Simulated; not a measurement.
The reference is Ca(OH)$_{2}$ (space group P-3m1, No. 164; a = 3.561 Å, c = 4.768 Å; layered).

One thing is altered: a hydrostatic pressure of 15 GPa.

Levels (PAW): PBEsol (420 eV, no spin-orbit coupling); PBEsol+SOC (420 eV, noncollinear with spin-orbit coupling).

The geometry is relaxed with PBEsol.

```
Property                                    Result
----------------------------  --------------------
PBEsol band gap                            5.12 eV
PBEsol pressure                          15.00 GPa
PBEsol valence-band top at Γ  0.00, 0.00, -1.68 eV
```

Task: Predict the band gap, pressure and valence-band top at Γ from PBEsol+SOC.

Result: The band gap decreases by 0.01 eV to 5.11 eV; the pressure is still 15.00 GPa; the valence-band top at Γ (three highest Kramers pairs, from the VBM) becomes 0.00, -0.03, -1.69 eV (PBEsol: 0.00, 0.00, -1.68 eV).

Single points use the geometry relaxed with PBEsol. The spin-orbit shifts are approximate. Load acts through the strain it causes; cell and atoms are relaxed under it. Whether these cells are dynamically stable was not tested. No other phases were tried under pressure. No dispersion term is included in the PBEsol runs.
